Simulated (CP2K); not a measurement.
Band structure of ZnCu₂GeS₄ (I-4, 8 atoms in the cell).

```yaml
crystal:
  lattice:
    - [6.62336, 0.00000, 0.00000]
    - [2.21700, 6.24130, 0.00000]
    - [-4.42018, -3.12065, 3.82001]
  atoms:
    - { symbol: Cu, position: [0.00000, 0.00000, 0.00000] }
    - { symbol: Cu, position: [0.75000, 0.25000, 0.50000] }
    - { symbol: Zn, position: [0.25000, 0.75000, 0.50000] }
    - { symbol: Ge, position: [0.50000, 0.50000, 0.00000] }
    - { symbol: S, position: [0.62900, 0.62800, 0.51300] }
    - { symbol: S, position: [0.11500, 0.11600, 0.48700] }
    - { symbol: S, position: [0.37200, 0.88500, 0.00100] }
    - { symbol: S, position: [0.88400, 0.37100, 0.99900] }
```

Computed with PBE, GPW, DZVP-MOLOPT-SR-GTH basis, GTH-PBE potentials (GTH_POTENTIALS) in CP2K.

Settings: CUTOFF = 600 Ry; REL_CUTOFF = 50 Ry; SMEAR/METHOD = FERMI_DIRAC; ELECTRONIC_TEMPERATURE = 1160.45 K; KPOINTS/SCHEME = MONKHORST-PACK 4 4 4; GAMMA_CENTERED = T; XC_FUNCTIONAL = PBE; Cu/BASIS_SET = DZVP-MOLOPT-SR-GTH; Cu/POTENTIAL = GTH-PBE-q11; Zn/BASIS_SET = DZVP-MOLOPT-SR-GTH; Zn/POTENTIAL = GTH-PBE-q12; Ge/BASIS_SET = DZVP-MOLOPT-SR-GTH; Ge/POTENTIAL = GTH-PBE-q4; S/BASIS_SET = DZVP-MOLOPT-SR-GTH.

The starting cell was generated: these elements placed on a structure prototype, without a prior relaxation; it need not be a known phase or ordering of this composition. Its lattice was rescaled by a random factor within 2.5 % of one. Spin polarisation is off. Values carry the incompleteness of an atom-centred basis. The run gives no clean gap (levels at the Fermi energy touch, overlap or are partly filled at this smearing), which alone does not show that the compound is a metal.

Levels in eV from the Fermi level, bands 28 to 33:
```tsv
point	28	29	30	31	32	33
Γ	-1.58	-0.15	-0.15	-0.08	-0.07	1.88
X	-0.92	-0.77	-0.57	-0.45	0.05	2.42
Y	-0.94	-0.83	-0.73	-0.65	0.29	2.55
S	-1.43	-1.20	-0.78	-0.64	0.88	2.34
Z	-1.23	-1.19	-0.94	-0.94	0.75	1.96
S1	-1.43	-1.20	-0.78	-0.64	0.88	2.34
N	-1.29	-1.20	-1.14	-0.61	1.00	2.81
P	-0.85	-0.85	-0.68	-0.64	0.35	2.78
Y1	-0.94	-0.83	-0.73	-0.65	0.29	2.55
```

Bands cross the Fermi level along this path, so the cell is metallic at this level.

Higher empty bands are left out: an atom-centred basis made for the valence describes them poorly.
